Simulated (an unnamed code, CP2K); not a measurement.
A CP2K input for a self-consistent single point of Li3N (P6/mmm, 4 atoms in the cell) (DFT PBE, GPW, DZVP-MOLOPT-SR-GTH basis, GTH-PBE potentials (GTH_POTENTIALS)):

```
&GLOBAL
  PROJECT calc
  RUN_TYPE ENERGY_FORCE
  PRINT_LEVEL MEDIUM
&END GLOBAL
&FORCE_EVAL
  METHOD Quickstep
  STRESS_TENSOR ANALYTICAL
  &DFT
    BASIS_SET_FILE_NAME BASIS_MOLOPT
    POTENTIAL_FILE_NAME GTH_POTENTIALS
    &QS
      METHOD GPW
      EPS_DEFAULT 1E-10
    &END QS
    &MGRID
      CUTOFF 400
      REL_CUTOFF 50
      NGRIDS 4
    &END MGRID
    &SCF
      SCF_GUESS ATOMIC
      EPS_SCF 1E-7
      MAX_SCF 100
      ADDED_MOS 4
      &DIAGONALIZATION
        ALGORITHM STANDARD
      &END DIAGONALIZATION
      &MIXING
        METHOD BROYDEN_MIXING
        ALPHA 0.3
        NBUFFER 10
      &END MIXING
    &END SCF
    &KPOINTS
      SCHEME MONKHORST-PACK 6 6 5
      GAMMA_CENTERED T
    &END KPOINTS
    &XC
      &XC_FUNCTIONAL PBE
      &END XC_FUNCTIONAL
    &END XC
    &PRINT
      &MO
        EIGENVALUES T
        OCCUPATION_NUMBERS T
        NDIGITS 8
        FILENAME mo
        &EACH
          QS_SCF 0
        &END EACH
        ADD_LAST NUMERIC
      &END MO
      &MULLIKEN ON
      &END MULLIKEN
    &END PRINT
  &END DFT
  &SUBSYS
    &CELL
      ABC 3.50109900 3.50109953 3.73863800
      ALPHA_BETA_GAMMA 90.00000000 90.00000000 120.00000443
      PERIODIC XYZ
    &END CELL
    &COORD
      Li       0.00000000     0.00000000     1.86931900
      Li      -0.00000208     2.02136168     0.00000000
      Li       1.75055108     1.01067932     0.00000000
      N        0.00000000     0.00000000     0.00000000
    &END COORD
    &KIND Li
      BASIS_SET DZVP-MOLOPT-SR-GTH-q3
      POTENTIAL GTH-PBE-q3
    &END KIND
    &KIND N
      BASIS_SET DZVP-MOLOPT-SR-GTH-q5
      POTENTIAL GTH-PBE-q5
    &END KIND
  &END SUBSYS
  &PRINT
    &FORCES ON
    &END FORCES
    &STRESS_TENSOR ON
    &END STRESS_TENSOR
  &END PRINT
&END FORCE_EVAL
```

Translate this input to the unnamed code.

One input that does it (others would too):

Unnamed-code input:
```yaml
crystal:
  lattice:
    - [3.50109900, 0.00000000, 0.00000000]
    - [-1.75055000, 3.03204100, 0.00000000]
    - [0.00000000, 0.00000000, 3.73863800]
  atoms:
    - { symbol: Li, position: [0.00000000, 0.00000000, 0.50000000] }
    - { symbol: Li, position: [0.33333300, 0.66666700, 0.00000000] }
    - { symbol: Li, position: [0.66666700, 0.33333300, 0.00000000] }
    - { symbol: N, position: [0.00000000, 0.00000000, 0.00000000] }
basis:
  ecutwfc: 30.9 Ry
kpoints:
  mp_grid:
    grid: [6, 6, 5]
hamiltonian:
  xc: pbe
  pseudopotentials:
    paw: { folder: ./paw }
    kind: paw
scf:
  occupations:
    method: fixed
output:
  forces: true
  eigenvalues: true
  stress: true
```

Basis settings and potentials, where a program has them, do not carry over. This input uses DFT, PBE, plane waves, PAW files.

The starting cell comes from a database of computed structures (which also holds hypothetical and non-ambient phases and stackings), without a prior relaxation at this level. Its lattice was rescaled by a random factor within 2.5 % of one. For this run, on top of that: lattice scaled by 0.98.
